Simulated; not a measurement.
Base system: Pt in the fcc (Cu type) structure (space group Fm-3m, No. 225; a = 3.9183 Å).

It is then changed as follows: every Pt is replaced by Ru, then cell and atoms are relaxed.

Levels (PAW): PBEsol (420 eV, no spin-orbit coupling); r2SCAN (500 eV, no spin-orbit coupling).

The geometry is relaxed with PBEsol.

| Item | Value |
|---|---|
| PBEsol pressure | 0.0 GPa |

Predict the pressure from r2SCAN.

The pressure goes from zero to 4.4 GPa.

Single points use the geometry relaxed with PBEsol. Their cutoffs differ, which shifts pressures a little. Stability against distortions was not tested. The final runs are not spin-polarised. This is not the structure that Ru has at room temperature and ambient pressure.
